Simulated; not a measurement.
Results of LDA (PAW) for LiZnPS4 (I-4, No. 82).

Run with plane-wave cutoff 520 eV, 8×8×8 k mesh, Fermi–Dirac smearing 0.01 eV, scalar-relativistic PAW data made under PBE.

Cell (measured lattice):

```yaml
crystal:
  lattice:
    - [-2.86900, 2.86900, 4.45700]
    - [2.86900, -2.86900, 4.45700]
    - [2.86900, 2.86900, -4.45700]
  atoms:
    - { symbol: P, position: [0.75000, 0.25000, 0.50000] }
    - { symbol: Li, position: [0.50000, 0.50000, 0.00000] }
    - { symbol: S, position: [0.41200, 0.92230, 0.06470] }
    - { symbol: S, position: [0.07770, 0.14240, 0.48970] }
    - { symbol: S, position: [0.85760, 0.34730, 0.93530] }
    - { symbol: S, position: [0.65270, 0.58800, 0.51030] }
    - { symbol: Zn, position: [0.00000, 0.00000, 0.00000] }
```

Question: What does this level give for the band gap, smallest direct gap on the k points sampled and direct gap at Γ?

Answer: 
- band gap = 2.56 eV (indirect)
- smallest direct gap on the k points sampled = 3.01 eV
- direct gap at Γ = 3.59 eV

Note: cell and atoms aren't relaxed at this level (largest force component 0.22 eV/Å, pressure -1.8 GPa).

The computed numbers hold no vibrational or temperature effects.

It cost very roughly 50 core-seconds of CPU time.
